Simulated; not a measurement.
System: interstitial O in polar orthorhombic HfO2 (neutral cell). The step: several atoms move together, O the farthest; the atom moves 1.82 Å along (0.26, -0.05, 0.23) of the unit cell; the moving atom starts with neighbours Hf at 2.08, Hf at 2.12; O at 1.47 Å and ends with Hf at 2.11, Hf at 2.18; O at 1.47 Å. A PBE band (plane-wave PAW, the Γ point alone, 96 host sites, 113 SCF runs with any check of the saddle's order, static, no finite-size correction) gives a forward barrier of 0.90 eV. The program found a first-order saddle point. The host's phase is taken as given; its stability against other phases was not computed. The charge state is imposed; whether it is stable for some Fermi level was not computed. Sites that were not tried may lie lower.

Single points at the band's start and saddle point can refine it. Rough cost of one point, in units of the band's mean SCF on the same machine:

| Level | Cost of one point |
|---|---|
| PBE, a 2×2×2 k-point mesh shifted by half a step | about 9 |
| r2SCAN at 500 eV, the Γ point alone | under 2 |

Problem. Which of these move the barrier by more than 0.1 eV, and how far does each move it?

Solution. PBE, a 2×2×2 k-point mesh shifted by half a step: 0.00 eV; r2SCAN at 500 eV, the Γ point alone: +0.18 eV. Each functional is compared with PBE at the same k-points.

The program is a first-principles code.
